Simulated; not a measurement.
For Ca(OH)₂ in the brucite structure type, that of portlandite (model structure), PBE-D3(BJ) (PAW) gives:

```
Quantity               Value
-------------------  -------
lattice constant a   3.587 Å
lattice parameter c  4.774 Å
```

Q: What does HSE06 (plane waves, PAW) give for the same quantities?

A: 
- lattice constant a: 3.599 Å (increases by 0.3 %)
- lattice parameter c: 4.987 Å (goes up by 4.5 %)

Changes are worked out from the printed values.

Unless a cell is named, each level is at its own relaxed cell (PBE-D3(BJ) 10.64, HSE06 11.19 Å³/atom).

The program's density-functional and Hartree–Fock values are scalar-relativistic unless marked +SOC, with PAW data made under PBE.

A model structure was made by putting elements into a prototype or built by hand; it is no filed structure, need not be a known phase, and can be a saddle point held by its symmetry.

The program is a first-principles code.
